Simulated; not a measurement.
# Response to strain in SnO

Take SnO in the litharge type structure (space group P4/nmm, No. 129; a = 3.836 Å, c = 4.757 Å; layered, stacked along the Cartesian z axis) as the base. Axes: x, y, z lie along a, b, c of the conventional cell.

Strains are applied to the cell and any free atomic positions relax; under biaxial strain the out-of-plane vector relaxes too; under stress the whole cell relaxes.

Level of theory: PBE-D3(BJ) (plane waves to 420 eV, PAW, no SOC), earlier PAW set.

Notes on the quantities. pressure: mean of the normal stresses, compression positive.

```json
[
 {"case": "base", "volume per atom": "17.50 Å³", "pressure": "0.0 GPa", "band gap": "zero"},
 {"case": "biaxial strain −0.73 %, plane normal [001], relaxed out of plane", "volume per atom": "17.33 Å³", "pressure": "0.8 GPa", "band gap": "zero"},
 {"case": "biaxial strain −0.38 %, plane normal [001], relaxed out of plane", "volume per atom": "17.42 Å³", "pressure": "0.4 GPa", "band gap": "zero"},
 {"case": "biaxial strain +1.80 %, plane normal [001], relaxed out of plane", "volume per atom": "17.91 Å³", "pressure": "-1.9 GPa", "band gap": "0.27 eV"},
 {"case": "isotropic strain +5.69 %", "volume per atom": "20.66 Å³", "pressure": "-5.7 GPa", "band gap": "1.14 eV"},
 {"case": "uniaxial strain ε_xx = −0.65 %", "volume per atom": "17.39 Å³", "pressure": "0.4 GPa", "band gap": "zero"},
 {"case": "uniaxial strain ε_yy = +4.26 %", "volume per atom": "18.25 Å³", "pressure": "-2.4 GPa", "band gap": "0.36 eV"},
 {"case": "uniaxial stress, 2 GPa compression along x", "volume per atom": "17.44 Å³", "pressure": "–", "band gap": "zero"},
 {"case": "uniaxial stress, 5 GPa tension along x", "volume per atom": "18.09 Å³", "pressure": "–", "band gap": "0.30 eV"},
 {"case": "tensor shear ε_yz = +1.38 %", "volume per atom": "17.50 Å³", "pressure": "0.1 GPa", "band gap": "zero"}
]
```

Stability under load was not tested beyond the relaxation. All final runs are without spin polarisation. A zero or small gap of SnO can be the functional's error rather than a property of the material.

The program is a code for electronic structure.
